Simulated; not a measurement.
Partial pair distribution functions of a relaxed model of amorphous Ta28B8N14, broadened by 0.06 Å; density 13.81 g/cm³. Level of theory: PBE, scalar-relativistic without spin-orbit coupling (plane waves to 420 eV, PAW). The usual formal charges leave 122 electrons over, so the level spacing at the Fermi energy parts defect or band states and needn't be the band gap.

It comes from a melt-quench run on a machine-learned potential (CHGNet), relaxed afterwards by DFT. N atoms were pushed apart under 1.9 Å during the dynamics, to hinder bonds among them. The hot cell started wider than the set density and was brought back towards it in steps. It is the lowest in DFT energy of 2 quenches. It is a model cell: composition and starting density were chosen by hand, and all elements were melted together. No dispersion term was used. Its density started from a set value of 14.60 and ended at 13.81 g/cm³. The simulated quench (nominally 300 K/ps over its main leg) is rapid and tends to freeze in more defects than a deposited or slowly cooled glass has. One small periodic cell is one sample of the glass; other quenches scatter about these values. Volume and shape were free in the relaxation. On a 2×2×2 Γ-centred mesh force components of up to 0.40 eV/Å stay, since the relaxation ran on one k-point at (1/4, 1/4, 1/4).

```
r (Å)  g Ta-Ta  g Ta-N  g B-B  g N-N
-----  -------  ------  -----  -----
1.50      0.00    0.00   0.00   0.00
1.60      0.00    0.00   0.31   0.00
1.70      0.00    0.00   5.37   0.00
1.80      0.00    0.00   9.94   0.00
1.90      0.00    0.03   4.03   0.00
2.00      0.00    1.27   0.20   0.00
2.10      0.00    6.68   0.00   0.00
2.20      0.00    7.13   0.00   0.00
2.30      0.00    3.26   0.00   0.00
2.40      0.01    1.08   0.00   0.05
2.50      0.17    0.42   0.00   0.71
2.60      0.28    0.34   0.00   1.56
2.70      0.51    0.05   0.00   1.38
2.80      1.77    0.00   0.00   2.06
2.90      2.79    0.00   0.00   0.84
3.00      3.66    0.07   0.00   1.65
3.10      3.83    0.29   0.07   2.36
3.20      2.52    0.27   1.01   2.10
3.30      1.35    0.32   2.15   1.95
3.40      0.68    0.40   1.87   1.36
3.50      0.62    0.65   0.99   0.76
3.60      0.57    1.07   1.77   0.35
3.70      0.48    1.10   1.34   0.58
3.80      0.68    1.08   0.25   0.92
3.90      0.49    0.77   0.66   1.65
4.00      0.43    1.13   0.28   1.93
4.10      0.75    1.48   0.23   1.35
4.20      1.31    1.12   1.06   1.56
```
